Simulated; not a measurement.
Results of PBEsol (PAW) for fluorite HgF2.

Settings: plane-wave cutoff 520 eV, 10×10×10 k mesh, Fermi–Dirac smearing 0.01 eV, scalar-relativistic PAW data made under PBE.

Cell (measured lattice):

```xyz
3
Lattice="0.0000 2.7700 2.7700 2.7700 0.0000 2.7700 2.7700 2.7700 0.0000" Properties=species:S:1:pos:R:3 pbc="T T T"
Hg     0.0000     0.0000     0.0000
F      1.3850     1.3850     1.3850
F      4.1550     4.1550     4.1550
```

**Question.** Estimate the band gap that the calculation returns.

**Answer.** 
* **band gap**: 0.79 eV

Note: cell and atoms aren't relaxed at this level.

Spin–orbit coupling is not included.

Computed values are for the static lattice.

Cost on a shared machine: around 5 core-seconds (rough).

The program is an electronic-structure code.
